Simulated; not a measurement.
```yaml
crystal:
  lattice:
    - [4.04702, 0.00000, 0.00000]
    - [-2.02351, 3.50482, 0.00000]
    - [0.00000, 0.00000, 33.12749]
  atoms:
    - { symbol: Al, position: [0.00000, 0.00000, 0.00025] }
    - { symbol: As, position: [0.00000, 0.00000, 0.07533] }
    - { symbol: Al, position: [0.66667, 0.33333, 0.10029] }
    - { symbol: As, position: [0.66667, 0.33333, 0.17515] }
    - { symbol: Al, position: [0.33333, 0.66667, 0.20014] }
    - { symbol: As, position: [0.33333, 0.66667, 0.27502] }
    - { symbol: Al, position: [0.00000, 0.00000, 0.30001] }
    - { symbol: As, position: [0.00000, 0.00000, 0.37490] }
    - { symbol: Al, position: [0.66667, 0.33333, 0.39989] }
    - { symbol: As, position: [0.66667, 0.33333, 0.47478] }
    - { symbol: Al, position: [0.33333, 0.66667, 0.49977] }
    - { symbol: As, position: [0.33333, 0.66667, 0.57463] }
    - { symbol: Al, position: [0.00000, 0.00000, 0.59980] }
    - { symbol: As, position: [0.00000, 0.00000, 0.67488] }
    - { symbol: Al, position: [0.33333, 0.66667, 0.70001] }
    - { symbol: As, position: [0.33333, 0.66667, 0.77509] }
    - { symbol: Al, position: [0.00000, 0.00000, 0.80004] }
    - { symbol: As, position: [0.00000, 0.00000, 0.87488] }
    - { symbol: Al, position: [0.66667, 0.33333, 0.90004] }
    - { symbol: As, position: [0.66667, 0.33333, 0.97512] }
```

Method: PBE (plane waves to 420 eV, PAW). Spin–orbit coupling is left out; PBE gaps are too small against experiment. Its k-point mesh 9×9×2, Fermi–Dirac width 0.01 eV.

**Question.** Which polytype is this, and how does it compare with the cubic form?

**Answer.** AlAs 10H (hccccchhch), stacking ACBACBABAC, hexagonality 40 %, space group P3m1 (a stacking that need not occur in nature); +2.1 meV/atom against 3C, layer spacing over a = 0.8186 (ideal 0.8165).
